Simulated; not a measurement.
Start from Zn$_{2}$SnO$_{4}$ in the spinel structure (space group Fd-3m, No. 227; a = 8.637 Å; a hypothetical normal spinel with Sn on the tetrahedral and Zn on the octahedral sites, whereas real Zn$_{2}$SnO$_{4}$ is an inverse spinel).

Level of theory: PBEsol (plane waves to 420 eV, PAW, spin-orbit coupling left out).

Base values:

The electron mass is 0.17 mₑ (at Γ). The band gap is 0.44 eV and the lattice parameter a is 8.637 Å.

The change: cell and atoms relaxed at a pressure of 1.5 GPa.

Question: Estimate the effect on the electron mass.

Answer: The electron mass changes from 0.17 mₑ (at Γ) to 0.18 mₑ (at Γ).

Question: How does this affect the band gap?

Answer: The band gap goes up by 0.024 eV to 0.47 eV.

Question: Estimate the effect on the lattice parameter a.

Answer: The lattice parameter a decreases by 0.025 Å (8.637 Å → 8.612 Å).

Load acts through the strain it causes; cell and atoms are relaxed under it. Effective masses come from finite differences of ±0.01 Å⁻¹. No phonon test of stability was made.

The program is an electronic-structure code.
